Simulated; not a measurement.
Ag: response to strain

Base system: Ag in the fcc (Cu type) structure (space group Fm-3m, No. 225; a = 4.0538 Å; relaxed with 0.1 eV smearing). Axes: x, y, z lie along the cube axes.

Strains are applied to the cell and any free atomic positions relax; under biaxial strain the out-of-plane vector relaxes too.

All numbers come from Kohn–Sham DFT with the PBEsol functional, run with PAW and 420 eV plane waves, no SOC.

Candidates:
(a) biaxial strain −1.25 %, plane normal [111], relaxed out of plane
(b) biaxial strain +0.42 %, plane normal [111], relaxed out of plane
(c) biaxial strain −0.42 %, plane normal [111], relaxed out of plane
(d) biaxial strain +2.50 %, plane normal [111], relaxed out of plane

### Question
Order them by out-of-plane strain, highest first.

### Answer
(a) biaxial strain −1.25 %, plane normal [111], relaxed out of plane (+1.06 %), (c) biaxial strain −0.42 %, plane normal [111], relaxed out of plane (+0.36 %), (b) biaxial strain +0.42 %, plane normal [111], relaxed out of plane (-0.36 %), (d) biaxial strain +2.50 %, plane normal [111], relaxed out of plane (-2.16 %)

Whether these cells are dynamically stable was not tested.
